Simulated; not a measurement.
## BaS3 (P-42₁m, No. 113)

Level of theory: LDA (plane waves, PAW).

Numerical settings: plane-wave cutoff 520 eV, 6×6×8 k mesh (along the axes of the cell as run), Fermi–Dirac smearing 0.01 eV, scalar-relativistic PAW data made under PBE.

Cell (measured lattice):

Space group P-42₁m (No. 113); a = b = 6.871 Å, c = 4.168 Å, α = β = γ = 90.00°

```json
[
 {"atom": "Ba", "site": "2a", "symmetry": "-4..", "x": "0.0000", "y": "0.0000", "z": "0.0000"},
 {"atom": "S", "site": "2c", "symmetry": "2.mm", "x": "0.0000", "y": "0.5000", "z": "0.2060"},
 {"atom": "S", "site": "4e", "symmetry": "..m", "x": "0.1797", "y": "0.3203", "z": "0.4760"}
]
```

```yaml
band_gap: 1.30 eV
smallest_direct_gap_on_the_k_points_sampled: 1.33 eV
```

Note: cell and atoms aren't relaxed at this level (largest force component 0.06 eV/Å, pressure -2.9 GPa).

Spin–orbit coupling is not included.

The computed numbers hold no vibrational or temperature effects.
